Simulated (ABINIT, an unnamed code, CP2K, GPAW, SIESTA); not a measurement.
**Code comparison for SrAlGeH (P3m1, 4 atoms in the cell)**

Band-structure calculation.

```yaml
crystal:
  lattice:
    - [4.26579, 0.00000, 0.00000]
    - [-2.13289, 3.69428, 0.00000]
    - [0.00000, 0.00000, 4.96727]
  atoms:
    - { symbol: Sr, position: [0.33333, 0.66667, 0.00460] }
    - { symbol: Al, position: [0.00000, 0.00000, 0.45805] }
    - { symbol: Ge, position: [0.66667, 0.33333, 0.56130] }
    - { symbol: H, position: [0.00000, 0.00000, 0.10525] }
```

Shared settings, as the unnamed code writes them: kpoints.mp_grid.grid = 5 5 4; scf.occupations.method = fermi_dirac; scf.occupations.width = 0.01 eV. Potentials and cutoffs stand in the table.

```csv
code,model,gap along the path (eV),smallest direct gap (eV),cutoff
CP2K,"PBEsol, GPW, DZVP-MOLOPT-SR-GTH basis, GTH-PBE potentials (GTH_POTENTIALS)",0.54,1.28,grid 500 Ry
GPAW,"PBEsol, GPAW PAW datasets PBEsol (made by gpaw-setup)",0.65,1.32,800 eV
SIESTA,"GGA PBEsol, numerical atomic orbitals DZP, PseudoDojo PBEsol standard norm-conserving potentials (rewritten from UPF to PSML)",0.85,1.43,grid 400 Ry
unnamed code,"PBEsol, PAW files made with PBE",0.69,1.33,default
ABINIT,"PBEsol, PAW (JTH v2.0 PBE PAW, files made for PBE)",0.69,1.34,60 Ry
```

The spread over the programs that give each value: gap along the path within 0.31 eV; smallest direct gap within 0.15 eV.

CP2K and SIESTA use small atom-centred bases, whose incompleteness enters pressures, forces and empty levels differently from a plane-wave cutoff.

In the gap along the path, SIESTA stands apart from the plane-wave programs.

The starting cell comes from a database of computed structures (which also holds hypothetical and non-ambient phases and stackings), without a prior relaxation at this level.

Left out of this page: Quantum ESPRESSO and FLEUR (not drawn, or without a comparable value).

Keys are those of the unnamed code.
